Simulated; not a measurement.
```
CELL_PARAMETERS angstrom
      4.04824     0.00151    -0.16150
      0.00188     4.04961     0.10388
     -0.77124    -0.64353    27.11716
ATOMIC_POSITIONS crystal
  Al 0.93194 0.13170 0.14580
  Al 0.38592 0.72829 0.04184
  Al 0.02775 0.13441 0.35718
  Al 0.48011 0.63693 0.25171
  Al 0.72030 0.13084 0.54074
  Al 0.57842 0.63241 0.46439
  As 0.90845 0.63415 0.09191
  As 0.00418 0.63514 0.30435
  As 0.45597 0.13784 0.19851
  As 0.11129 0.63125 0.52162
  As 0.55217 0.13326 0.41010
  As 0.25292 0.62834 0.73966
  As 0.69440 0.12989 0.63175
  As 0.35156 0.60821 0.95412
  As 0.80281 0.12607 0.84879
  Y  0.75406 0.12857 0.74162
  Y  0.19514 0.62997 0.63434
  Y  0.85137 0.11516 0.95355
  Y  0.30139 0.62701 0.84629
```

The first 11 atoms are the substrate (AlAs-zb), the rest the film (YAs-rs).

Methods: PBE (plane waves to 420 eV, PAW); r2SCAN (plane waves to 500 eV, PAW). Geometries and values that name no level are of the first. Scalar-relativistic, without spin–orbit coupling; the runs are not spin-polarised; PBE gaps are too small against experiment. Its k-point mesh 8×8×1, Fermi–Dirac width 0.05 eV.

Describe the bonding at the interfaces and give the barriers.

A periodic stack without vacuum, rock-salt YAs (0 0 1) on zinc-blende AlAs (0 0 1) (film strained to the substrate, faces as cut): substrate slab Al6As5, film As4Y4, surface cells [[1, 0], [1, 1]] and [[1, 0], [1, 1]], film strained by -1.7 and -1.7 %, faces Al/Al and AsY/AsY as cut (like faces can put a slab off its formula).
| Item | Result |
|---|---|
| interface area | 16.4 Å² |
| period | 27.07 Å |
| gaps between the outermost planes at the two interfaces | 2.46 and 2.37 Å |
| Al–Y contacts across the interfaces within 1.22 times the sum of covalent radii | 4, mean 3.59 Å |
| Al–As contacts across the interfaces within 1.22 times the sum of covalent radii | 2, mean 2.45 Å |
| As–Y contacts across the interfaces within 1.22 times the sum of covalent radii | 1, mean 3.05 Å |
| hole barrier (PBE, at the middle of a substrate layer that carries a field) | 1.19 eV |
| electron barrier (PBE, at the middle of a substrate layer that carries a field) | 0.32 eV |
| hole barrier (r2SCAN on the PBE geometry, at the middle of a substrate layer that carries a field) | 1.44 eV |
| electron barrier (r2SCAN on the PBE geometry, at the middle of a substrate layer that carries a field) | 0.41 eV |
| slope of the mean potential energy in the substrate | +1.6 MV/cm × e |
